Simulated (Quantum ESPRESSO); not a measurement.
Input and output of a self-consistent single point for Sb (Pm-3m, 1 atom in the cell) (Quantum ESPRESSO).

Method: PBEsol, SSSP 1.1.2 precision (PBE) pseudopotentials (plane waves; Quantum ESPRESSO).

```xyz
1
Lattice="3.0741 0.0000 0.0000 0.0000 3.0741 0.0000 0.0000 0.0000 3.0741" Properties=species:S:1:pos:R:3 pbc="T T T"
Sb     0.0000     0.0000     0.0000
```

Reference input (self-consistent single point, DFT, PBEsol, plane waves, PSlibrary ultrasoft (PBE) pseudopotentials): ecutwfc = 30 Ry; ecutrho = 180 Ry; occupations = smearing; smearing = gauss; degauss = 0.0073499 Ry; input_dft = pbesol; potentials = {Sb: Sb.pbe-n-rrkjus_psl.1.0.0.UPF}; K_POINTS = automatic 11 11 11 0 0 0; conv_thr = 1e-10 Ry; mixing_beta = 0.3. This run's input differs from it in these lines:

```diff
@@ -13,4 +13,4 @@
  ntyp = 1,
- ecutwfc = 30,
- ecutrho = 180,
+ ecutwfc = 35,
+ ecutrho = 280,
  occupations = 'smearing',
@@ -25,3 +25,3 @@
 ATOMIC_SPECIES
-Sb   121.7600  Sb.pbe-n-rrkjus_psl.1.0.0.UPF
+Sb   121.7600  sb_pbe_v1.4.uspp.F.UPF
 ATOMIC_POSITIONS {crystal}
```

The program printed (abridged):

```
     Self-consistent Calculation

     iteration #  1     ecut=    35.00 Ry     beta= 0.30

---- Real-time Memory Report at c_bands before calling an iterative solver
            89 MiB given to the printing process from OS
            22 MiB allocation reported by mallinfo(arena+hblkhd)
------------------

     total energy              =    -184.57070226 Ry
     estimated scf accuracy    <       1.06089964 Ry

     iteration #  2     ecut=    35.00 Ry     beta= 0.30

---- Real-time Memory Report at c_bands before calling an iterative solver
           101 MiB given to the printing process from OS
   [... lines left out ...]

---- Real-time Memory Report at c_bands before calling an iterative solver
           104 MiB given to the printing process from OS
            28 MiB allocation reported by mallinfo(arena+hblkhd)
------------------

     total energy              =    -184.55722965 Ry
     estimated scf accuracy    <          3.9E-09 Ry

     iteration # 10     ecut=    35.00 Ry     beta= 0.30

---- Real-time Memory Report at c_bands before calling an iterative solver
           104 MiB given to the printing process from OS
            29 MiB allocation reported by mallinfo(arena+hblkhd)
------------------
     End of self-consistent calculation

     the Fermi energy is    10.2949 ev

!    total energy              =    -184.55722968 Ry
     estimated scf accuracy    <          2.6E-11 Ry
     smearing contrib. (-TS)   =      -0.00024329 Ry
     internal energy E=F+TS    =    -184.55698640 Ry

     convergence has been achieved in  10 iterations

     Forces acting on atoms (cartesian axes, Ry/au):

     atom    1 type  1   force =     0.00000000    0.00000000    0.00000000

     Total force =     0.000000     Total SCF correction =     0.000000

          total   stress  (Ry/bohr**3)                   (kbar)     P=      -22.82
  -0.00015510   0.00000000   0.00000000          -22.82        0.00        0.00
   0.00000000  -0.00015510   0.00000000            0.00      -22.82        0.00
   0.00000000   0.00000000  -0.00015510            0.00        0.00      -22.82

   JOB DONE.
```

The run converged in 10 iterations. Against the reference run the pressure goes from -0.50 to -2.28 GPa. Potential and cutoffs change together here (the reference treats 5 electrons, this run 15), and neither run's pressure was checked for convergence with cutoff, so the shift can't be put down to the potential alone.

This is simple cubic antimony, not the rhombohedral phase that is stable at ambient conditions. The starting cell comes from a database of computed structures (which also holds hypothetical and non-ambient phases and stackings), without a prior relaxation at this level. Its lattice was rescaled by up to half a per cent.
